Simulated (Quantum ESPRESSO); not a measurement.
Quantum ESPRESSO 7.5, DFT, PBE, plane waves, PseudoDojo 0.5 standard norm-conserving PBE (local tails restored to the Coulomb form): Pt(111) slab of 4 layers, 1x1, unrelaxed, 4 atoms. Basis and mesh were picked for this test and aren't claimed converged.

```
Item                                                Result
------------------------  --------------------------------
cell                      2.77, 2.77, 15.80 Å; 90, 90, 60°
task                                                   scf
k mesh                                               7×7×1
ecutwfc                                              84 Ry
ecutrho                                             336 Ry
occupations                                       smearing
smearing                                                mv
degauss                                            0.02 Ry
conv_thr                                          4e-09 Ry
tprnfor                                               true
tstress                                              false
k-point pools (-nk)                                      8
diagonalization                            david (default)
k-points computed                                        8
bands                                                   43
electrons                                               72
G-vectors of the density                             74023
FFT grid                                         32×32×180
symmetry operations                                     12
```

One run each.

All on 8 ranks. Base settings, kept where nothing else is said: mixing_mode = plain (default), mixing_beta = 0.7 (default), mixing_ndim = 8 (default). The settings tried:
- mixing_beta = 0.4
- mixing_mode = local-TF, mixing_beta = 0.2
- mixing_mode = local-TF
- mixing_mode = TF, mixing_beta = 1
- mixing_ndim = 4
- mixing_mode = TF
- mixing_beta = 0.2
- the base settings
- mixing_beta = 0.1
- mixing_mode = TF, mixing_beta = 0.1
- mixing_mode = TF, mixing_beta = 0.4
- mixing_beta = 1
- mixing_mode = local-TF, mixing_beta = 0.1
- mixing_mode = local-TF, mixing_beta = 0.4
- mixing_ndim = 2
- mixing_mode = TF, mixing_beta = 0.2
- mixing_ndim = 16

Question: Name the extremes by SCF iterations: fewest, most, and any that don't converge.

Answer: Fewest SCF iterations, with those close behind: mixing_mode = local-TF (10); mixing_mode = local-TF, mixing_beta = 0.4 (11); the base settings (12); mixing_beta = 0.4 (12); mixing_beta = 1 (12); mixing_ndim = 16 (12). Most among those that reach the base run's result: mixing_mode = TF, mixing_beta = 0.1 (31). All converged.

```json
[
 {"setting": "mixing_mode = local-TF", "SCF iterations": "10", "end": "converged"},
 {"setting": "mixing_mode = local-TF, mixing_beta = 0.4", "SCF iterations": "11", "end": "converged"},
 {"setting": "the base settings", "SCF iterations": "12", "end": "converged"},
 {"setting": "mixing_beta = 0.4", "SCF iterations": "12", "end": "converged"},
 {"setting": "mixing_beta = 1", "SCF iterations": "12", "end": "converged"},
 {"setting": "mixing_ndim = 16", "SCF iterations": "12", "end": "converged"},
 {"setting": "mixing_beta = 0.2", "SCF iterations": "14", "end": "converged"},
 {"setting": "mixing_ndim = 4", "SCF iterations": "14", "end": "converged"},
 {"setting": "mixing_mode = TF", "SCF iterations": "15", "end": "converged"},
 {"setting": "mixing_mode = TF, mixing_beta = 1", "SCF iterations": "15", "end": "converged"},
 {"setting": "mixing_mode = local-TF, mixing_beta = 0.2", "SCF iterations": "15", "end": "converged"},
 {"setting": "mixing_beta = 0.1", "SCF iterations": "16", "end": "converged"},
 {"setting": "mixing_mode = local-TF, mixing_beta = 0.1", "SCF iterations": "17", "end": "converged"},
 {"setting": "mixing_mode = TF, mixing_beta = 0.4", "SCF iterations": "18", "end": "converged"},
 {"setting": "mixing_ndim = 2", "SCF iterations": "19", "end": "converged"},
 {"setting": "mixing_mode = TF, mixing_beta = 0.2", "SCF iterations": "23", "end": "converged"},
 {"setting": "mixing_mode = TF, mixing_beta = 0.1", "SCF iterations": "31", "end": "converged"}
]
```
